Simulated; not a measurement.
A structure of cubic ZrO2 (0 0 1) on monoclinic HfO2 (1 0 0) (film strained to the substrate, faces as cut) off equilibrium:

```
CELL_PARAMETERS angstrom
      5.35245     0.00000    -0.01282
      0.00000     5.21201    -0.02482
      1.26769    -2.30736    25.58474
ATOMIC_POSITIONS crystal
  Hf 0.27628 0.59616 0.18870
  Hf 0.96258 0.46646 0.08031
  Hf 0.46109 0.04231 0.08002
  Hf 0.77636 0.01932 0.18871
  O  0.46354 0.85480 0.14578
  O  0.77743 0.19886 0.11948
  O  0.27785 0.34824 0.11963
  O  0.96299 0.71818 0.14586
  O  0.69095 0.22561 0.02452
  O  0.73194 0.73087 0.04138
  O  0.23219 0.73856 0.04147
  O  0.18972 0.22628 0.02499
  Hf 0.07945 0.68419 0.38674
  Hf 0.77543 0.56574 0.27870
  Hf 0.27476 0.13840 0.27861
  Hf 0.57982 0.12414 0.38674
  O  0.27989 0.94393 0.34380
  O  0.58634 0.30200 0.31853
  O  0.08683 0.44044 0.31869
  O  0.77983 0.82310 0.34357
  O  0.50365 0.32577 0.22203
  O  0.54417 0.82508 0.24154
  O  0.04489 0.84231 0.24135
  O  0.00319 0.32251 0.22229
  O  0.26403 0.36858 0.42129
  O  0.36215 0.88243 0.43806
  O  0.86232 0.97606 0.43754
  O  0.76284 0.47426 0.42102
  O  0.39911 0.01335 0.53584
  O  0.84662 0.43424 0.52581
  O  0.90172 0.93594 0.53451
  O  0.34776 0.50713 0.52731
  O  0.38057 0.06381 0.73578
  O  0.75408 0.53641 0.72877
  O  0.88593 0.03439 0.72869
  O  0.25545 0.56384 0.73492
  O  0.77712 0.03073 0.63385
  O  0.40017 0.51208 0.63179
  O  0.27847 0.00399 0.63755
  O  0.90413 0.51819 0.62891
  O  0.38980 0.22814 0.92558
  O  0.73298 0.65778 0.93727
  O  0.88686 0.11988 0.92388
  O  0.23181 0.70576 0.93788
  O  0.73954 0.09564 0.82685
  O  0.35656 0.63055 0.83671
  O  0.23989 0.13418 0.83215
  O  0.85621 0.60743 0.83355
  Zr 0.12685 0.74387 0.58343
  Zr 0.62594 0.25999 0.58282
  Zr 0.63905 0.71604 0.48532
  Zr 0.13906 0.18773 0.48556
  Zr 0.06183 0.85279 0.78525
  Zr 0.54878 0.35330 0.78536
  Zr 0.57774 0.80233 0.68437
  Zr 0.07238 0.29629 0.68403
  Zr 0.96807 0.92766 0.98768
  Zr 0.46893 0.48943 0.98792
  Zr 0.55974 0.90733 0.88481
  Zr 0.06285 0.40897 0.88559
```

All values below come from PBE (plane waves to 420 eV, PAW). Scalar-relativistic, without spin–orbit coupling; the runs are not spin-polarised. Its k-point mesh 4×5×1, Fermi–Dirac width 0.05 eV.

Q: What forces act on the atoms (eV/Å, in the order given), and what is the pressure?

A: 
```
atom      Fx      Fy      Fz
----  ------  ------  ------
Hf1    0.092  -0.017   0.037
Hf2   -0.187   0.044  -0.336
Hf3   -0.150  -0.041  -0.315
Hf4    0.098   0.020   0.046
O5     0.013   0.014  -0.039
O6    -0.019  -0.063   0.251
O7     0.018   0.061   0.253
O8     0.018  -0.028  -0.055
O9     0.017   0.134  -0.127
O10    0.051   0.040  -0.229
O11    0.058  -0.036  -0.204
O12    0.021  -0.100  -0.135
Hf13   0.130   0.000   0.259
Hf14  -0.238   0.057  -0.123
Hf15  -0.225  -0.071  -0.125
Hf16   0.135   0.014   0.256
O17   -0.002   0.069  -0.255
O18   -0.062  -0.010   0.046
O19   -0.057   0.011   0.040
O20   -0.001  -0.068  -0.258
O21    0.108   0.060  -0.040
O22   -0.078  -0.067   0.109
O23   -0.086   0.059   0.114
O24    0.117  -0.077  -0.042
O25    0.000  -0.122   0.220
O26   -0.001   0.019   0.204
O27   -0.002  -0.010   0.208
O28    0.017   0.128   0.211
O29    0.072   0.070  -0.068
O30   -0.060  -0.115   0.118
O31    0.084  -0.084  -0.067
O32    0.005   0.119   0.125
O33    0.158   0.010  -0.057
O34   -0.178   0.005   0.112
O35    0.172   0.008   0.039
O36   -0.132  -0.026   0.025
O37   -0.112   0.044  -0.076
O38    0.215   0.052  -0.051
O39   -0.132  -0.045  -0.118
O40    0.181  -0.021   0.022
O41    0.074  -0.098   0.032
O42   -0.142   0.138   0.186
O43    0.075   0.143   0.054
O44   -0.160  -0.161   0.178
O45   -0.220  -0.008   0.057
O46    0.141   0.000  -0.040
O47   -0.142   0.041  -0.054
O48    0.223   0.046   0.051
Zr49  -0.054   0.039   0.114
Zr50  -0.109  -0.061   0.084
Zr51  -0.016  -0.093  -0.024
Zr52  -0.035   0.053  -0.008
Zr53  -0.049   0.102  -0.077
Zr54   0.042  -0.165  -0.077
Zr55   0.033   0.107   0.011
Zr56   0.001  -0.226   0.026
Zr57   0.059   0.093  -0.144
Zr58   0.059  -0.089  -0.145
Zr59   0.096   0.341  -0.129
Zr60   0.065  -0.239  -0.072
```

Pressure: -2.99 GPa.
